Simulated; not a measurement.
Start of a relaxation of tetragonal indium (1 0 1) on cubic KTaO3 (1 1 1) (film strained to the substrate, started from cuts of the bulks and a machine-learned relaxation; slabs K5Ta6O15 and In12, which can lie off the formulas), prepared with a machine-learned potential:

```yaml
crystal:
  lattice:
    - [5.69164, 0.00000, 0.04246]
    - [-2.84582, 4.92910, -0.00641]
    - [1.61337, 0.89812, 24.95250]
  atoms:
    - { symbol: K, position: [0.55044, 0.09274, 0.09317] }
    - { symbol: Ta, position: [0.23201, 0.43246, 0.05449] }
    - { symbol: O, position: [0.54823, 0.58929, 0.09517] }
    - { symbol: O, position: [0.04374, 0.09031, 0.09406] }
    - { symbol: O, position: [0.04840, 0.59702, 0.09290] }
    - { symbol: K, position: [0.17351, 0.40676, 0.19088] }
    - { symbol: Ta, position: [0.86177, 0.74937, 0.14180] }
    - { symbol: O, position: [0.17748, 0.90885, 0.18816] }
    - { symbol: O, position: [0.67662, 0.40612, 0.18846] }
    - { symbol: O, position: [0.67448, 0.90721, 0.18865] }
    - { symbol: K, position: [0.80153, 0.72213, 0.28200] }
    - { symbol: Ta, position: [0.48908, 0.06466, 0.23471] }
    - { symbol: O, position: [0.80140, 0.22166, 0.28217] }
    - { symbol: O, position: [0.30076, 0.72221, 0.28208] }
    - { symbol: O, position: [0.30205, 0.22287, 0.28181] }
    - { symbol: K, position: [0.42970, 0.03723, 0.37317] }
    - { symbol: Ta, position: [0.11521, 0.37904, 0.32949] }
    - { symbol: O, position: [0.42779, 0.53676, 0.37564] }
    - { symbol: O, position: [0.93094, 0.03775, 0.37558] }
    - { symbol: O, position: [0.92834, 0.53448, 0.37565] }
    - { symbol: K, position: [0.05548, 0.34997, 0.47129] }
    - { symbol: Ta, position: [0.74309, 0.69386, 0.42234] }
    - { symbol: O, position: [0.05466, 0.84638, 0.46984] }
    - { symbol: O, position: [0.55493, 0.35452, 0.47049] }
    - { symbol: O, position: [0.56176, 0.85383, 0.46977] }
    - { symbol: Ta, position: [0.37401, 0.00973, 0.50968] }
    - { symbol: In, position: [0.66203, 0.28080, 0.60292] }
    - { symbol: In, position: [0.99069, 0.93323, 0.60031] }
    - { symbol: In, position: [0.33652, 0.63182, 0.59871] }
    - { symbol: In, position: [0.92340, 0.54159, 0.71995] }
    - { symbol: In, position: [0.24740, 0.19411, 0.71278] }
    - { symbol: In, position: [0.57038, 0.86893, 0.71592] }
    - { symbol: In, position: [0.18435, 0.84233, 0.84047] }
    - { symbol: In, position: [0.50192, 0.48797, 0.85203] }
    - { symbol: In, position: [0.82673, 0.13171, 0.83765] }
    - { symbol: In, position: [0.35607, 0.13397, 0.96464] }
    - { symbol: In, position: [0.67691, 0.75848, 0.96665] }
    - { symbol: In, position: [0.02787, 0.44751, 0.95398] }
```

Computed with PBE (plane waves to 420 eV, PAW). No spin–orbit coupling; the runs are not spin-polarised. Its k-point mesh 6×6×1, Fermi–Dirac width 0.05 eV.

Held fixed: cell quantities a, b, gamma; free forces relaxed under 0.04 eV/Å.

### Question
What does it relax into, and how much energy is released?

### Answer
The energy falls by 0.857 eV, and the end has space group P1.

```yaml
crystal:
  lattice:
    - [5.69176, 0.00004, 0.02049]
    - [-2.84582, 4.92910, -0.00540]
    - [1.51730, 0.84774, 24.92745]
  atoms:
    - { symbol: K, position: [0.54809, 0.07261, 0.09398] }
    - { symbol: Ta, position: [0.22865, 0.41290, 0.05633] }
    - { symbol: O, position: [0.55256, 0.57560, 0.09177] }
    - { symbol: O, position: [0.04862, 0.07056, 0.09150] }
    - { symbol: O, position: [0.04859, 0.57508, 0.09202] }
    - { symbol: K, position: [0.17867, 0.38891, 0.19132] }
    - { symbol: Ta, position: [0.86253, 0.73028, 0.14396] }
    - { symbol: O, position: [0.18010, 0.89054, 0.18670] }
    - { symbol: O, position: [0.68093, 0.39034, 0.18668] }
    - { symbol: O, position: [0.68040, 0.88977, 0.18657] }
    - { symbol: K, position: [0.81218, 0.70645, 0.28158] }
    - { symbol: Ta, position: [0.49555, 0.04767, 0.23558] }
    - { symbol: O, position: [0.81208, 0.20600, 0.28158] }
    - { symbol: O, position: [0.31164, 0.70645, 0.28158] }
    - { symbol: O, position: [0.31252, 0.20697, 0.28164] }
    - { symbol: K, position: [0.44541, 0.02373, 0.37182] }
    - { symbol: Ta, position: [0.12847, 0.36486, 0.32757] }
    - { symbol: O, position: [0.44382, 0.52388, 0.37656] }
    - { symbol: O, position: [0.94371, 0.02276, 0.37660] }
    - { symbol: O, position: [0.94266, 0.52246, 0.37655] }
    - { symbol: K, position: [0.07603, 0.34009, 0.46921] }
    - { symbol: Ta, position: [0.76147, 0.68213, 0.41919] }
    - { symbol: O, position: [0.07220, 0.83786, 0.47136] }
    - { symbol: O, position: [0.57578, 0.34239, 0.47142] }
    - { symbol: O, position: [0.57607, 0.83764, 0.47166] }
    - { symbol: Ta, position: [0.39561, 0.00024, 0.50684] }
    - { symbol: In, position: [0.69474, 0.32585, 0.60562] }
    - { symbol: In, position: [0.01599, 0.98401, 0.60517] }
    - { symbol: In, position: [0.36195, 0.65250, 0.60754] }
    - { symbol: In, position: [0.90748, 0.65242, 0.72123] }
    - { symbol: In, position: [0.23658, 0.31406, 0.72130] }
    - { symbol: In, position: [0.56966, 0.98551, 0.72234] }
    - { symbol: In, position: [0.16127, 0.81213, 0.84108] }
    - { symbol: In, position: [0.49187, 0.48162, 0.83997] }
    - { symbol: In, position: [0.82961, 0.14883, 0.84237] }
    - { symbol: In, position: [0.25812, 0.09505, 0.95558] }
    - { symbol: In, position: [0.59940, 0.76643, 0.95702] }
    - { symbol: In, position: [0.92067, 0.43307, 0.95866] }
```
